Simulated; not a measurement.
A zone-centre phonon calculation of CsPbI₃ (Pm-3m, 5 atoms in the cell) with the program.

Computed with PBE (plane waves, PAW).

```yaml
crystal:
  lattice:
    - [6.25855, 0.00000, 0.00000]
    - [0.00000, 6.25855, 0.00000]
    - [0.00000, 0.00000, 6.25855]
  atoms:
    - { symbol: Cs, position: [0.00000, 0.00000, 0.00000] }
    - { symbol: Pb, position: [0.50000, 0.50000, 0.50000] }
    - { symbol: I, position: [0.50000, 0.00000, 0.50000] }
    - { symbol: I, position: [0.00000, 0.50000, 0.50000] }
    - { symbol: I, position: [0.50000, 0.50000, 0.00000] }
```

Reference input (self-consistent single point, DFT, PBE, plane waves, default PAW files): basis.ecutwfc = 420 eV; kpoints.mp_grid.grid = 4 4 4; hamiltonian.xc = pbe; hamiltonian.pseudopotentials = {kind: paw} (the program's default PAW files); scf.occupations.method = fermi_dirac; scf.occupations.width = 0.01 eV. This run's input differs from it in these lines:

Input:
```diff
@@ -12,3 +12,3 @@
 basis:
-  ecutwfc: 420.0 eV
+  ecutwfc: 295.0 eV
 kpoints:
@@ -19,7 +19,7 @@
 scf:
-  occupations: { method: fermi_dirac, width: 0.01 eV }
-output:
-  forces: true
-  eigenvalues: true
-  stress: true
+  occupations: { method: fixed }
+phonons:
+  method: dfpt
+  dielectric: true
+  rigid_motions: translations
```

Log, with long lists cut:

```
SCF iter   1: F=—  HF=-40120.540387 eV  |F-HF|=—  |Δ(HF+E_count)|=         —  Δρ=1.94e-3  dr2=2.79e-3  ethr=1.77e-3  ⟨swp⟩=5.3  Hψ=5199  notcnv=0  defer=154
all-band conjugate gradients solve this SCF's bands
preconditioner: auto → Resta (q_TF=auto, 2.235 Å⁻¹)
SCF iter   2: F=—  HF=-40120.541258 eV  |F-HF|=—  |Δ(HF+E_count)|=   8.71e-4  Δρ=9.44e-4  dr2=6.39e-4  ethr=3.77e-6  ⟨swp⟩=3.2  Hψ=2832  notcnv=0  defer=179
   [... lines left out ...]
SCF iter   5: F=—  HF=-40120.542004 eV  |F-HF|=—  |Δ(HF+E_count)|=   3.46e-6  Δρ=8.63e-6  dr2=2.84e-7  ethr=2.81e-9  ⟨swp⟩=3.0  Hψ=2445  notcnv=0  defer=168
SCF iter   6: F=—  HF=-40120.542005 eV  |F-HF|=—  |Δ(HF+E_count)|=   5.83e-7  Δρ=1.60e-6  dr2=9.51e-9  ethr=3.84e-10  ⟨swp⟩=2.0  Hψ=1898  notcnv=0  defer=169
SCF iter   7: F=—  HF=-40120.542005 eV  |F-HF|=—  |Δ(HF+E_count)|=   1.72e-8  Δρ=4.54e-7  dr2=8.48e-10  ethr=1.28e-11  ⟨swp⟩=2.1  Hψ=2001  notcnv=0  defer=169
SCF iter   8: F=-40120.542005 eV  HF=-40120.542005 eV  |F-HF|=4.37e-11  |Δ(HF+E_count)|=   1.49e-9  Δρ=1.25e-7  dr2=5.11e-11  ethr=1.00e-12  ⟨swp⟩=18.7  Hψ=10420  notcnv=0
SCF 1 converged in 8 iterations: F = -40120.542005 eV  dr2 = 5.11e-11
DFPT response loops at Γ: preconditioner auto → Resta (q_TF=auto, 2.235 Å⁻¹)  ε∞=6.8 (no band partly filled) …
── the response to a field inside a basis, on 8×8×8 k-points: an SCF that follows is theirs, and a resumed run solves both again ──
Crystal: 5 atoms, lattice volume = 245.144 Å³
Bands: 38, of which v1, the nominal top of the filled ones, is band 37 counted from 1 (36 counted from 0)
k-points: 20
Initial density: handed on by an earlier stage of this run
Initial wavefunctions: pseudopotential atomic-orbital guess (no wavefunctions were taken with the density)
Eigensolver: Dense (20 Hₖ)
   [... lines left out ...]
WARN: field response: inside a basis, on 8×8×8 points, no mesh in reach settles it …
WARN: field response: ε∞ stands inside a basis, on 8×8×8 points …
Free energy (F): -40120.542005 eV
Fermi energy:    4.489350 eV
   [... lines left out ...]
        130.95      1             6.8963
  optical modes at Γ + LO–TO along q̂ = [0.0000, 0.0000, 1.0000]:
      ω (cm⁻¹)  modes    IR ((D/Å)²/amu)
        -10.48      3             0.0000
        -10.24      2             2.3463
         16.66      1             0.0031
         16.99      2             0.0346
         25.99      1             0.2170
         86.87      2            11.8521
        130.95      1             6.8963
```

The run converged, with 13 iterations over its two SCFs (8 and 5). 

Summary of the result:
- Free energy E − TS (on the zero of these files) = -40120.5420 eV
- Top of the valence band (on the code's own zero) = 4.49 eV
- Gap on the k-point mesh = 1.28 eV
- Zone-centre frequencies (cm⁻¹; negative means imaginary) = -10, -10, -10, -10, -10, -10, 0, 0, 0, 17, 17, 17, 87, 87, 87
- ε∞ from a field response on 8×8×8 k-points, not settled with the mesh (error estimated at 0.1) (xx, yy, zz) = 5.97, 5.97, 5.97
- Born charges from the same 8×8×8 response, with an estimated error of 0.3 e (mean of the diagonal, e) = Cs 1.37, Pb 4.85, I -2.07, I -2.07, I -2.07

The starting cell has typed, rounded lattice constants, without a prior relaxation at this level. Its lattice was rescaled by up to half a per cent. Spin-orbit coupling is off. The cutoff lies below the one recommended for these files. The frequencies listed for the zone centre hold no LO-TO term.

Cost on one core of a shared machine: roughly 3 min.
